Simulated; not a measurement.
**BaH₂ (space group P-3m1, No. 164)**

```cif
data_H2Ba
_chemical_formula_sum 'Ba1 H2'
_space_group_name_H-M_alt 'P-3m1'
_space_group_IT_number 164
_space_group_name_Hall '-P 3 2"'
_cell_length_a 3.86377
_cell_length_b 3.86377
_cell_length_c 3.23931
_cell_angle_alpha 90.000
_cell_angle_beta 90.000
_cell_angle_gamma 120.000
loop_
_atom_site_label
_atom_site_type_symbol
_atom_site_symmetry_multiplicity
_atom_site_Wyckoff_symbol
_atom_site_fract_x
_atom_site_fract_y
_atom_site_fract_z
_atom_site_occupancy
Ba1 Ba 1 a 0.00000 0.00000 0.00000 1
H1 H 2 d 0.33333 0.66667 0.44051 1
```

Calculations: PBEsol-D3(BJ) (PAW, no spin-orbit coupling). Settings: 10×10×10 k-points, 0.05 eV Fermi–Dirac smearing.

| Quantity | Value |
|---|---|
| Volume per atom | 13.96 Å³ |
| Density | 5.52 g/cm³ |
| Band gap | zero |
| Total energy | -1965.147 eV/atom (σ→0; compares only within this code and set-up) |

Relaxations can't break the symmetry they start with, and stability was not tested. The base is a generated model structure; BaH2 need not exist in this form. Whether a small gap is open or closed can change with the level of theory.
